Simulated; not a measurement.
NaF: response to strain

The parent structure is NaF in the rock salt structure (space group Fm-3m, No. 225; a = 4.629 Å). Axes: x, y, z lie along the cube axes.

Strains are applied to the cell and any free atomic positions relax; under biaxial strain the out-of-plane vector relaxes too.

Computed with plane-wave PAW DFT at the PBEsol level (unnamed code 420 eV), no spin-orbit coupling.

Candidates:
(a) biaxial strain −0.42 %, plane normal [111], relaxed out of plane
(b) biaxial strain −1.67 %, plane normal [111], relaxed out of plane
(c) biaxial strain −2.50 %, plane normal [111], relaxed out of plane
(d) biaxial strain +0.42 %, plane normal [111], relaxed out of plane

Problem. Order them by out-of-plane strain, lowest first.

Solution. (d) biaxial strain +0.42 %, plane normal [111], relaxed out of plane (-0.29 %), (a) biaxial strain −0.42 %, plane normal [111], relaxed out of plane (+0.29 %), (b) biaxial strain −1.67 %, plane normal [111], relaxed out of plane (+1.18 %), (c) biaxial strain −2.50 %, plane normal [111], relaxed out of plane (+1.76 %)

Stability against distortions was not tested.
